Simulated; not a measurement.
Band offsets of NaTaO3 less KNbO3 at a (001) junction, both in the cubic perovskite type (KNbO3 and NaTaO3 held in this type, which need not be the stable form; untilted, as the cell's symmetry holds it, where a distortion can lie lower; ending in P4mm with a mean c/a of 0.99, so no longer cubic) on the lattice of KNbO3, plain interfaces, from a 4/4 superlattice relaxed at PBE. Every level ran on that geometry; hybrids on coarser meshes.

Values marked by level come from PBE (plane waves to 420 eV, PAW); HSE06 (plane waves to 420 eV, PAW). Geometries and values that name no level are of the first. Spin–orbit coupling is left out; the runs are not spin-polarised; PBE gaps are too small against experiment. Its k-point mesh 6×6×1, Fermi–Dirac width 0.01 eV. HSE06 ran on meshes of its own (5×5×5, 4×4×1); its edges and gaps are taken over the mesh and over extra points off it, mostly where PBE has its edges.

| level | valence offset (eV) | conduction offset (eV) | alignment |
|---|---|---|---|
| PBE | +0.03 | – | – |
| HSE06 edges, PBE line-up | ___ | ___ | – |
| HSE06 | ___ | ___ | – |

**Question.** Some entries are withheld; supply them.

**Answer.** 
- HSE06 edges, PBE line-up, valence offset (eV): 0.00
- HSE06 edges, PBE line-up, conduction offset (eV): +0.79
- HSE06, valence offset (eV): +0.05
- HSE06, conduction offset (eV): +0.84

Against the last row, PBE's valence offset differs by -0.02 eV (PBE less that row).
